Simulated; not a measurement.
## A computed series for InAs: alloy series

Take InAs in the zinc blende structure (space group F-43m, No. 216; a = 6.0869 Å) as the base.

The other end (x = 1) is ScAs in the zinc blende structure (space group F-43m, No. 216; a hypothetical phase, not in the database extracts checked): 27.54 Å³/atom, gap 1.49 eV; this end may not be an ambient phase.

Sc replaces a fraction x of In; each row is one arrangement (x, atoms in the cell, starting space group or random), fully relaxed.

Computed with plane-wave PAW DFT at the PBEsol level (unnamed code 420 eV), without spin-orbit coupling.

Notes on the quantities. gap of the supercell: an upper bound; mixing energy: against an end that may be hypothetical.

| variant | gap of the supercell | mixing energy | volume per atom |
|---|---|---|---|
| base | zero | – | 28.19 Å³ |
| x(Sc) = 0.375, 128 atoms, random | 1.04 eV | +25 meV/atom | 28.03 Å³ |
| x(Sc) = 0.5, 128 atoms, random | 1.10 eV | +25 meV/atom | 27.96 Å³ |
| x(Sc) = 0.875, 128 atoms, random | 1.41 eV | +12 meV/atom | 27.66 Å³ |

The large cells' gaps come from a few k-points of a folded zone and are upper bounds. Each composition is one random arrangement in one supercell; another draw would differ somewhat. The final runs are not spin-polarised. A zero or small gap of InAs can be the functional's error rather than a property of the material.
